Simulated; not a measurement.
# Mg on the Be site (Mg_Be) in wurtzite BeO

Computed with PBE, PAW (plane waves to 420 eV). Cell: 96 sites, 3×2×2; final energies on a 2×2×2 shifted mesh. Site at the start: the Be site. Finite-size correction: monopole term and site-potential alignment. Dielectric constants: PBE linear response of the host. These values are not converged in cell size to better than tenths of an eV.  Spin–orbit coupling is left out. Each state is the lowest found from its start.

| charge | moment (μB) | largest move off a lattice site (Å) | image correction with alignment (eV) |
|---|---|---|---|
| +1* | fractional | 0.24 | – |
| 0 | not spin-polarised | 0.24 | 0.00 |
| −1* | 1.0 | 0.26 | – |

* At this level the carrier isn't localised at the defect: at charge +1 holes occupy the valence band; at charge −1 electrons occupy the conduction band. Such a state is shallow or no state of the defect, and this cell gives it no level.

Flagged in the runs: a doubtful potential alignment, a host whose relaxation on this sampling wasn't shown to rest, a strain field that reaches the edge of the cell.
